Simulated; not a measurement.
Adsorption energy and surface dipole of Cl on the 1x1 (100) surface of rock-salt TiC (cut with top plane C + Ti), one in a 2x2 cell, started at the site 'top Ti', worked from the runs' numbers; total energies count from the potentials' own zero.

Host crystal: rock-salt TiC, a metal or without a clear band gap (PBE).

These are r2SCAN, at the PBE geometry (plane waves to 500 eV, PAW) values and carry that method's errors.

Set-up: 33 atoms, 6.6 Å thick at the start under the adsorbate (thin: gaps and levels are the slab's own); mesh 5x5x1; 0.1 eV smearing; dipole correction on; single point; on the structure that PBE left under its start's symmetry; no spin, no spin-orbit, no U, no dispersion correction. At the end it is bonded to Ti. In PBE it is, or lies within 0.03 eV of, the lowest of the starts that converged; the order may differ at this level.

| quantity | value |
|---|---|
| slab with the adsorbate | -45204.332 eV |
| clean slab, same cell and mesh | -44119.676 eV |
| reference, ½ Cl2(g) | -1083.517 eV |
| area of the cell | 37.55 Å² |
| change of the step from the bottom to the top vacuum level | 1.985 eV |

### Question
What is the adsorption energy against this reference?

### Answer
E(slab + adsorbate) − E(slab) − E(reference) = -1.14 eV, so in this state the adsorbate is more stable than in the reference, at a coverage of 2.66 a nm².

### Question
What dipole does adsorption add to the slab along the outward normal (Helmholtz relation, ε₀ = 0.005526 e/(V·Å))?

### Answer
p = −ε₀·A·ΔV = -0.412 e·Å = -1.98 D; its negative end points to the vacuum, which raises the vacuum level.
